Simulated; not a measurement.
Consider W-vacancy pair (W on one host Ag site, one Ag site vacant) in fcc Ag, neutral cell. The step: direct exchange of W with the vacancy (W-vacancy distance between ideal sites 2.93 Å throughout); the atom moves 3.01 Å along (0.00, 0.51, 0.51) of the unit cell; the moving atom starts with neighbours 5 Ag at 2.86, 6 Ag at 2.89 Å and ends with 5 Ag at 2.86, 6 Ag at 2.89 Å. A PBE band (plane-wave PAW, a 2×2×2 k-point mesh shifted by half a step, 32 host sites, 17 SCF runs with any check of the saddle's order, static, no finite-size correction, no spin polarisation, though W in Ag may carry a local moment) gives a forward barrier of 1.44 eV. The saddle point's order was not checked, and it lies on a symmetry element of the cell, where a band can be held. Forms of the defect that were not tried may lie lower. The start lies 0.19 eV above the lowest site run (PBE).

Single points at the band's start and saddle point can refine it. Rough cost of one point, in units of the band's mean SCF on the same machine:

```json
[
 {"Level": "PBE, a 4×4×4 k-point mesh shifted by half a step", "Cost of one point": "about 8"},
 {"Level": "r2SCAN at 500 eV, a 2×2×2 k-point mesh shifted by half a step", "Cost of one point": "about 3"}
]
```

### Question
Which of these move the barrier by more than 0.1 eV, and how far does each move it?

### Answer
PBE, a 4×4×4 k-point mesh shifted by half a step: -0.19 eV; r2SCAN at 500 eV, a 2×2×2 k-point mesh shifted by half a step: -0.02 eV. Each functional is compared with PBE at the same k-points.

The program is a quantum-chemistry and plane-wave code.
